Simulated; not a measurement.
InP in the zinc blende type, held in plane at the (001) lattices named and relaxed along the normal at PBE; tensile side. Strains are counted from the cubic lattice constant that gives the relaxed unstrained cell's volume. That cell came out very slightly tetragonal, so the strains lie a little above the percentages in the lattice names. Left out are strains over 5 %, unequal in-plane strains and gaps under 0.1 eV.

Values marked by level come from PBE (plane waves to 420 eV, PAW); HSE06 (plane waves to 420 eV, PAW). Geometries and values that name no level are of the first. Scalar-relativistic, without spin–orbit coupling, which in InP would narrow the gap only slightly. HSE06 ran on meshes of its own (5×5×4); its edges and gaps are taken over the mesh and over extra points off it, mostly where PBE has its edges.

```tsv
in-plane lattice of	in-plane strain (%)	HSE06 gap (eV)
InAs -3 %	0.7800	1.09
InP +1 %	1.030	1.06
InP +3 %	3.030	withheld
InAs	3.900	0.72
GaSb	4.410	0.66
```

Question: Fit y = a + b x to the rows shown by least squares, with x the second column and y the third, and predict the withheld row.

Answer: The fit gives a = 1.182 and b = -0.118, with a root-mean-square miss under 0.001 on the rows shown. At x = 3.030 it predicts 0.82; the run gives 0.82, a miss of 0.00.
